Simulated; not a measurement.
Consider ZnSiP₂ in the chalcopyrite structure (space group I-42d, No. 122; a = 5.419 Å, c = 10.539 Å).

(Cell as relaxed with PBE.)

Levels (PAW): PBE (420 eV, no SOC); r2SCAN (500 eV, no spin-orbit coupling).

Each level relaxes its own structure.

```
base                      PBE    r2SCAN
-------------------  --------  --------
volume per atom      19.34 Å³  18.92 Å³
lattice parameter a  541.9 pm  537.8 pm
band gap              1.36 eV   1.55 eV
```

Now apply this change: a hydrostatic pressure of 1.8 GPa.

```json
[
 {"quantity": "band gap", "PBE": "1.31 eV", "r2SCAN": "___"},
 {"quantity": "hole mass", "PBE": "0.17 mₑ along c, 0.39 mₑ across (at Γ)", "r2SCAN": "___"},
 {"quantity": "volume per atom", "PBE": "18.95 Å³", "r2SCAN": "___"}
]
```

### Question
What does r2SCAN give?

### Answer

- band gap, r2SCAN: 1.51 eV
- hole mass, r2SCAN: 0.19 mₑ along c, 0.37 mₑ across (at Γ)
- volume per atom, r2SCAN: 18.57 Å³

PBE's band gap lies 0.20 eV below r2SCAN's; PBE's volume per atom lies 0.38 Å³ above r2SCAN's (2.0 %). Neither level is exact; r2SCAN is the comparison here, not a measurement.

Load acts through the strain it causes; cell and atoms are relaxed under it. Effective masses come from finite differences of ±0.01 Å⁻¹. Whether these cells are dynamically stable was not tested.
